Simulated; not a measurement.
## PBE against PBEsol: MoN, uniaxial strain ε_xx = −5.95 %

Base system: MoN in the rock salt structure (space group Fm-3m, No. 225; a = 4.337 Å; a model cell, its experimental status unchecked; relaxed with 0.1 eV smearing). Axes: x, y, z lie along the cube axes.

(Cell as relaxed with PBE.)

Levels (PAW): PBE (420 eV, no SOC); PBEsol (420 eV, no SOC).

Each level relaxes its own structure.

| base | PBE | PBEsol |
|---|---|---|
| volume per atom | 10.20 Å³ | 9.90 Å³ |
| lattice parameter a | 4.337 Å | 4.294 Å |
| band gap | zero | zero |

The change: the cell is compressed by 5.95 % along x with no lateral relaxation, atoms relaxed at fixed cell.

```tsv
quantity	PBE	PBEsol
energy relative to the base (free energy F)	+85 meV/atom	+93 meV/atom
shortest interatomic distance	2.039 Å	2.019 Å
pressure (mean of the normal stresses, compression positive)	26.4 GPa	28.8 GPa
```

PBE's energy relative to the base lies 7.9 meV/atom below PBEsol's; PBE's shortest interatomic distance lies 0.020 Å above PBEsol's (1.0 %); PBE's pressure lies 2.50 GPa below PBEsol's. Neither level is exact; PBEsol is the comparison here, not a measurement.

No phonon test of stability was made. The final runs are not spin-polarised. An odd electron count without spin: MoN.
